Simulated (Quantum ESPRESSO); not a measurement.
Input and output of a self-consistent single point for NbPd2 (Immm, 3 atoms in the cell) (Quantum ESPRESSO).

Method: PBEsol, GBRV 1.5 ultrasoft (PBESOL) pseudopotentials (plane waves; Quantum ESPRESSO).

```yaml
crystal:
  lattice:
    - [1.41762, 1.97229, 4.22046]
    - [-1.41762, 1.97229, 4.22046]
    - [-1.41762, -1.97229, 4.22046]
  atoms:
    - { symbol: Nb, position: [0.00000, 0.00000, 0.00000] }
    - { symbol: Pd, position: [0.66658, 0.00000, 0.66658] }
    - { symbol: Pd, position: [0.33342, 0.00000, 0.33342] }
```

Reference input (self-consistent single point, DFT, PBEsol, plane waves, GBRV 1.5 ultrasoft (PBESOL) pseudopotentials): ecutwfc = 40 Ry; ecutrho = 320 Ry; occupations = smearing; smearing = gauss; degauss = 0.0073499 Ry; potentials = {Nb: nb_pbesol_v1.uspp.F.UPF, Pd: pd_pbesol_v1.4.uspp.F.UPF}; K_POINTS = automatic 9 9 9 0 0 0; conv_thr = 1e-09 Ry. This run's input differs from it in these lines:

```diff
@@ -19,2 +19,3 @@
   degauss = 0.0073499
+  nbnd = 23
 /
```

Log, with long lists cut:

```
     Self-consistent Calculation

     iteration #  1     ecut=    40.00 Ry     beta= 0.70

     negative rho (up, down):  1.498E-01 0.000E+00

     total energy              =    -512.57763295 Ry
     estimated scf accuracy    <       4.44272197 Ry

     iteration #  2     ecut=    40.00 Ry     beta= 0.70

     negative rho (up, down):  1.543E-01 0.000E+00

     total energy              =    -514.01424996 Ry
     estimated scf accuracy    <      13.34609565 Ry

     iteration #  3     ecut=    40.00 Ry     beta= 0.70

     negative rho (up, down):  1.548E-01 0.000E+00

     total energy              =    -514.93772806 Ry
     estimated scf accuracy    <       0.91036499 Ry

   [... 22 blocks of this kind left out ...]

     iteration # 26     ecut=    40.00 Ry     beta= 0.70

     negative rho (up, down):  1.551E-01 0.000E+00

     total energy              =    -515.29890525 Ry
     estimated scf accuracy    <          4.7E-09 Ry

     iteration # 27     ecut=    40.00 Ry     beta= 0.70

     negative rho (up, down):  1.551E-01 0.000E+00
     End of self-consistent calculation

     Number of k-points >= 100: set verbosity='high' to print the bands.

     the Fermi energy is    19.1739 ev

!    total energy              =    -515.29890525 Ry
     estimated scf accuracy    <          9.9E-12 Ry
     smearing contrib. (-TS)   =      -0.00054813 Ry
     internal energy E=F+TS    =    -515.29835712 Ry

     convergence has been achieved in  27 iterations

     negative rho (up, down):  1.551E-01 0.000E+00

     Forces acting on atoms (cartesian axes, Ry/au):

     atom    1 type  1   force =    -0.00000000    0.00000000   -0.00000000
     atom    2 type  2   force =     0.00000000    0.00000000   -0.00299019
     atom    3 type  2   force =     0.00000000    0.00000000    0.00299019

     Total force =     0.004229     Total SCF correction =     0.000008

     negative rho (up, down):  1.551E-01 0.000E+00
          total   stress  (Ry/bohr**3)                   (kbar)     P=      -53.07
  -0.00007031   0.00000000  -0.00000000          -10.34        0.00       -0.00
   0.00000000  -0.00053441   0.00000000            0.00      -78.61        0.00
  -0.00000000   0.00000000  -0.00047763           -0.00        0.00      -70.26

   JOB DONE.
```

The run converged in 27 iterations. Against the reference run the free energy rises by 33.9 meV/atom, the pressure goes from -6.12 to -5.31 GPa and the largest force goes from 0.097 to 0.077 eV/Å. These shifts are an artefact of too few bands: the cell has 45 electrons, and in a metal 23 bands leave out states that should be occupied at some k-points. The reference run's default is 28 bands. The SCF converges all the same, so its convergence doesn't show the fault.

The starting cell comes from a database of computed structures (which also holds hypothetical and non-ambient phases and stackings), without a prior relaxation at this level. Spin polarisation is off. With a pressure of about -5 GPa the cell is away from its equilibrium volume at this level.

Cost on one core of a shared machine: roughly 6 min.
